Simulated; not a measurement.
# LiH with two functionals, uniaxial strain ε_yy = −0.84 %

Base system: LiH in the rock salt structure (space group Fm-3m, No. 225; a = 4.0071 Å). Axes: x, y, z lie along the cube axes.

(Cell as relaxed with PBE.)

Levels (PAW): PBE (420 eV, no SOC); r2SCAN (500 eV, no spin-orbit coupling).

Each level relaxes its own structure.

```
base                     PBE   r2SCAN
-------------------  -------  -------
volume per atom      8.04 Å³  8.03 Å³
lattice parameter a  4.007 Å  4.005 Å
band gap             2.98 eV  3.63 eV
```

It is then changed as follows: uniaxial strain ε_yy = −0.84 %, all other strain components held at zero, atoms relaxed at fixed cell.

| quantity | PBE | r2SCAN |
|---|---|---|
| shift of the gap caused by the change | -0.09 eV | -0.09 eV |
| smallest direct gap | 2.96 eV | 3.61 eV |
| band gap | 2.90 eV | 3.54 eV |
| electron mass | 0.12 mₑ along k, 1.0 mₑ across (at X) | 0.13 mₑ along k, 0.98 mₑ across (at X) |
| stress (xx, yy, zz, yz, xz, xy; compression positive) | (0.11, 0.72, 0.11, 0.00, 0.00, 0.00) GPa | (0.11, 0.73, 0.11, 0.00, 0.00, 0.00) GPa |

PBE's smallest direct gap lies 0.65 eV below r2SCAN's; PBE's band gap lies 0.64 eV below r2SCAN's; the two agree on the shift of the gap caused by the change. Neither level is exact; r2SCAN is the comparison here, not a measurement.

Masses are band curvatures over ±0.01 Å⁻¹ around the edge. Along k means along the line from Γ to the band edge. Whether these cells are dynamically stable was not tested.
